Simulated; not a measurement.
**SiO2 under a change: holes 3.0×10^21 cm⁻³**

Consider SiO$_{2}$ in the rutile structure (space group P4_2/mnm, No. 136; a = 4.2362 Å, c = 2.6904 Å).

Perturbation: hole doping at 3.0×10^21 cm⁻³ (0.145 per cell), with a uniform compensating background at fixed cell and a 300 K Fermi–Dirac width.

All numbers come from Kohn–Sham DFT with the PBE functional, run with PAW and 420 eV plane waves, without spin-orbit coupling. k-mesh 11×11×17 (Γ-centred); smearing 0.0259 eV (Fermi–Dirac).

```json
[
 {"quantity": "gap between the host's bands", "base": "5.04 eV", "changed": "5.10 eV", "shift": "+0.06 eV"},
 {"quantity": "gap character", "base": "direct at Γ", "changed": "direct at Γ", "shift": "–"},
 {"quantity": "Fermi level relative to the doped band's edge (positive inside the band; to 0.05 eV)", "base": "–", "changed": "+0.45 eV", "shift": "–"}
]
```

Final structure:

```
CELL_PARAMETERS angstrom
      4.23617     0.00000     0.00000
      0.00000     4.23617     0.00000
      0.00000     0.00000     2.69043
ATOMIC_POSITIONS crystal
  Si 0.00000 0.00000 0.00000
  Si 0.50000 0.50000 0.50000
  O  0.30656 0.30656 0.00000
  O  0.80656 0.19344 0.50000
  O  0.19344 0.80656 0.50000
  O  0.69344 0.69344 0.00000
```
Cell charge +0.14484.

Carriers are added with a uniform compensating background; total energy and stress of such cells depend on the potential's zero and are not compared; many-body gap narrowing is missing at this level. Stability against distortions was not tested.
